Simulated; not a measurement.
**A computed series for TiPbO3: pressure series**

The parent structure is TiPbO$_{3}$ in the cubic perovskite structure (space group Pm-3m, No. 221; a = 3.935 Å).

Cell and atoms are relaxed at each pressure.

Levels (PAW): r2SCAN (500 eV, scalar-relativistic without spin-orbit coupling); HSE06 (420 eV, no spin-orbit coupling).

Band gaps by level, all at the geometries relaxed with r2SCAN:

| case | r2SCAN | HSE06 |
|---|---|---|
| base | 1.92 eV | 2.73 eV |
| −2 GPa | 1.93 eV | 2.75 eV |
| −1 GPa | 1.93 eV | 2.74 eV |
| 1.8 GPa | 1.91 eV | 2.72 eV |
| 4.2 GPa | 1.89 eV | 2.70 eV |
| 30 GPa | 1.70 eV | 2.48 eV |
| 45 GPa | 1.57 eV | 2.35 eV |
| 60 GPa | 1.44 eV | 2.21 eV |

Higher levels are single points at the geometry relaxed with the first level. HSE06 was sampled on its mesh, a few special points and the semilocal edge points, so its gap is an upper bound. With Pb present, leaving out spin-orbit coupling can shift gaps and masses markedly. Relaxations can't break the symmetry they start with, and stability was not tested. The cell may lie outside the range where this phase exists. Cells without starting moments had no spin polarisation.
